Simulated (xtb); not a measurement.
xtb 6.7.1, GFN2-xTB: Hf(NMe2)4 anion (C[N](C)[Hf]([N](C)C)([N](C)C)[N](C)C), charge -1, multiplicity 2, 37 atoms. The geometry is a generated start, not checked to be a minimum at this level.

| Quantity | Value |
|---|---|
| run flags | --grad |
| method | GFN2-xTB |
| --acc | 1 (default) |
| --etemp (K) | 300 (default) |
| basis functions | 82 |
| valence electrons | 81 |

Charge -1 and multiplicity 2 are set for this test and not shown to be the ground state. GFN-xTB has no spin term: --uhf 1 sets the occupations alone.

One run each on 1 thread. Values of broydamp tried: 0.02, 0.05, 0.1, 0.2, 0.4 (default), 0.6, 0.8, 1.

Q: How does the count of SCC iterations change with broydamp, and where is it least?

A: Fewest SCC iterations: 0.4 (default) with 17. The count rises to 35 at 0.02. All converge to one solution.

| broydamp | SCC iterations | end |
|---|---|---|
| 0.02 | 35 | same solution |
| 0.05 | 25 | same solution |
| 0.1 | 20 | same solution |
| 0.2 | 19 | same solution |
| 0.4 (default) | 17 | same solution |
| 0.6 | 20 | same solution |
| 0.8 | 21 | same solution |
| 1 | 24 | same solution |
